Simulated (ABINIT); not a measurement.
## Several settings converged on AlN (P6_3mc, 4 atoms in the cell)

```
CELL_PARAMETERS angstrom
      1.54723    -2.67987     0.00000
      1.54723     2.67987     0.00000
      0.00000     0.00000     4.95510
ATOMIC_POSITIONS crystal
  Al 0.66667 0.33333 0.50000
  Al 0.33333 0.66667 0.00000
  N  0.66667 0.33333 0.88200
  N  0.33333 0.66667 0.38200
```

Base method: PBE, norm-conserving pseudopotentials (PseudoDojo nc-sr-05 PBE standard) (plane waves; ABINIT).

Base settings: pseudos = [Al.upf, N.upf]; ecut = 1143 eV; occopt = 3; tsmear = 0.00183747 Ha; ngkpt = 6 6 2; nshiftk = 1; shiftk = 0 0 0; potentials = PseudoDojo nc-sr-05 PBE standard; nband = 13; kptopt = 1.

Core times come from one kind of shared machine, to one figure; runs under 30 s give none.

**Zone-centre phonons against the cutoff**

In this ladder: occopt = 1; tsmear = default; nband = 8; toldfe = default; prtwf = default; prtden = default; istwfk = *1; tolvrs1 = 1e-16; ndtset = 3.

The mesh stays at the base's, so the ladder's end is converged at best in this setting alone.

Frequencies are those of the unrelaxed cell, without the LO-TO term of polar crystals.

Only quantities that move along the ladder and can be compared are tabulated.

| ecut | highest zone-centre frequency (cm⁻¹) | lowest optical frequency (cm⁻¹) | mean ε∞ | core time / last (rough) |
|---|---|---|---|---|
| 571 eV | 718.6 | 233.4 | 4.536 | 0.4 |
| 789 eV | 732.8 | 236.3 | 4.480 | 0.5 |
| 980 eV | 737.3 | 237.4 | 4.476 | 0.5 |
| 1143 eV | 737.1 | 237.3 | 4.476 | 1 |

Coarsest ecut that holds the lowest optical frequency within 2 cm⁻¹ of the last step, with all finer ones: 789 eV; the step before is off by 4.0 cm⁻¹.

Coarsest ecut that holds the mean ε∞ within 0.01 of the last step, with all finer ones: 789 eV; the step before is off by 0.060.

Coarsest ecut that holds the highest zone-centre frequency within 5 cm⁻¹ of the last step, with all finer ones: 789 eV; the step before is off by 19 cm⁻¹.

**The force threshold of a relaxation**

On AlN (P3m1, 4 atoms in the cell): one atom moved by 0.15 angstrom.

In this ladder: toldfe = default; tolvrs = 1e-11; ionmov = 2; ntime = 40.

The mesh stays at the base's, so the ladder's end is converged at best in this setting alone.

Only quantities that move along the ladder and can be compared are tabulated; the gap is left out on so coarse a mesh.

| tolmxf | free energy less the last step's (meV/atom) | largest force left (eV/Å) | relaxation steps | core time / last (rough) |
|---|---|---|---|---|
| 0.00389 Ha/bohr | 0.12 | 0.1225 | 4 | 0.5 |
| 0.000972 Ha/bohr | 0.01 | 0.0395 | 6 | 0.9 |
| 0.000389 Ha/bohr | 0.00 | 0.0117 | 7 | 0.9 |
| 1.94e-05 Ha/bohr | 0.00 | 0.0008 | 9 | 1 |

Coarsest tolmxf that leaves no force above 0.02 eV/Å: 0.000389 Ha/bohr; the step before leaves 0.0395 eV/Å.

Coarsest tolmxf that holds the free energy within 0.1 meV/atom of the last step, with all finer ones: 0.000972 Ha/bohr; the step before is off by 0.12 meV/atom.

On the base run: the starting cell has typed, rounded lattice constants, without a prior relaxation at this level. Its lattice was rescaled by up to half a per cent. In the base run, with a pressure of about 7 GPa the cell is away from its equilibrium volume at this level.
